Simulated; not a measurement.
Start from MoS₂ in the 2H-MoS2 type structure (space group P6_3/mmc, No. 194; a = 3.173 Å, c = 12.437 Å; layered, stacked along the Cartesian z axis).

Perturbation: the layers are restacked (one layer a cell, next layer shifted by (a₁+a₂)/3, start R3m; shifts [u, v] are in units of the layer's in-plane vectors (at 120° in hexagonal layers), while a₁, a₂ are such vectors taken at 60°) and relaxed.

Levels (PAW, earlier PAW set): r2SCAN+rVV10 (500 eV, no spin-orbit coupling); HSE06 (420 eV, no SOC).

The geometry is relaxed with r2SCAN+rVV10.

| Quantity | Result |
|---|---|
| r2SCAN+rVV10 band gap | 1.02 eV |

Question: Predict the band gap from HSE06.

Answer: The band gap goes up by 0.40 eV to 1.42 eV.

Single points use the geometry relaxed with r2SCAN+rVV10. The hybrid gap comes from the SCF mesh plus the semilocal run's edge points and a few special points and is an upper bound. Stability against distortions was not tested.
